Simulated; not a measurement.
## PbTiO3: pressure series

Consider PbTiO3 (space group P4mm, No. 99).

```xyz
5
Lattice="3.8391 0.0000 0.0000 0.0000 3.8391 0.0000 0.0000 0.0000 4.7815" Properties=species:S:1:pos:R:3 pbc="T T T"
Ti     1.9195     1.9195     2.3002
Pb     0.0000     0.0000     0.1916
O      1.9195     1.9195     4.0402
O      1.9195     0.0000     1.7689
O      0.0000     1.9195     1.7689
```

Cell and atoms are relaxed at each pressure.

The values are results of PBE, no spin-orbit coupling, not measurements.

Base values:

```
Item       Result
--------  -------
Band gap  1.97 eV
```

Problem. The aim is a band gap between 1.03 eV and 1.13 eV. Which of these changes reaches it?
A. pressure 30 GPa
B. pressure 15 GPa
C. pressure −2 GPa
D. pressure 50 GPa
E. pressure 75 GPa

Solution. E, pressure 75 GPa. It gives 1.07 eV; pressure 15 GPa gives 1.59 eV; pressure 30 GPa gives 1.44 eV; pressure 50 GPa gives 1.27 eV; pressure −2 GPa gives 2.08 eV. Changes not listed may reach it too

From pressure 15 GPa on, the axis ratios lie over 15 % from the base's, so the cell there is far from its starting form. With Pb present, leaving out spin-orbit coupling can change the band edges. Load acts through the strain it causes; cell and atoms are relaxed under it. No phonon test of stability was made. Competing high-pressure phases were not computed. All final runs are without spin polarisation. Along this pressure series the structure jumps between pressure 30 GPa and pressure 50 GPa; cells beyond that are another form of it.
